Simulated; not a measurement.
The starting structures come from a database of crystals and need not be the phases stable at ambient conditions.

 Where the default PAW files enter, the runs use the earlier of the program's two default sets.

Here is the system:

```
AlN
1.0
    2.87725     0.00000     0.00000
   -1.43862     2.49177     0.00000
    1.43862     0.83059     2.34926
Al N
1 1
Direct
  0.00000   0.50000   0.50000
  0.00000   0.00000   0.00000
```

Space group of this cell: Fm-3m, rock salt. The cell is taken as given; by r2SCAN its mean pressure is -6.3 GPa.

The numbers are results of r2SCAN (plane waves, PAW), not measurements.

The current runs along the normal of the first two printed vectors; no spin-orbit coupling. Scaled by the factor s: both lengths across the current (ions clamped). Meshes 14×14×14 and 12×12 across the current in all rows.

```json
[
 {"s": "0.98", "mean pressure (GPa)": "4.7", "band gap (eV)": "?"},
 {"s": "1.00", "mean pressure (GPa)": "-6.3", "band gap (eV)": "5.28"},
 {"s": "1.02", "mean pressure (GPa)": "-15.5", "band gap (eV)": "4.68"}
]
```

**Question.** Take the slope of the band gap against ln s from the two given rows, extrapolate to s = 0.98, and say what the run there gives.

**Answer.** Slope = (4.68 − 5.28) / ln 1.02 = -30.3 eV. The line gives 5.28 + (-30.3) × ln 0.98 = 5.89 eV. The run gives 5.46 eV, 0.43 eV under the line, 71 % of the predicted step.
